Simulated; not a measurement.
Start from AgI in the zinc blende structure (space group F-43m, No. 216; a = 6.6283 Å). Axes: x, y, z lie along the cube axes.

Level of theory: PBE/PAW, no SOC.

Before the change:

```
Quantity   Result
--------  -------
Band gap  1.34 eV
```

One thing is altered: a free-standing slab of 6 layers (12 atoms, 2 a layer) is cut normal to [110], with 15 Å of vacuum and the in-plane cell held at bulk.

### Question
Predict the new gap character.

### Answer
The gap character is direct at Γ.

### Question
Predict the new excess energy per area of both faces.

### Answer
The excess energy per area of both faces (slab less bulk energy over the cell's area: twice a surface energy) is 0.15 J/m².

### Question
How does this affect the band gap?

### Answer
The band gap goes up by 0.32 eV to 1.66 eV.

The excess energy carries the mismatch between the slab's and the bulk's meshes. With I present, leaving out spin-orbit coupling can change the band edges. Stability against distortions was not tested. Labels are those of the standard path for the cell's own space group.
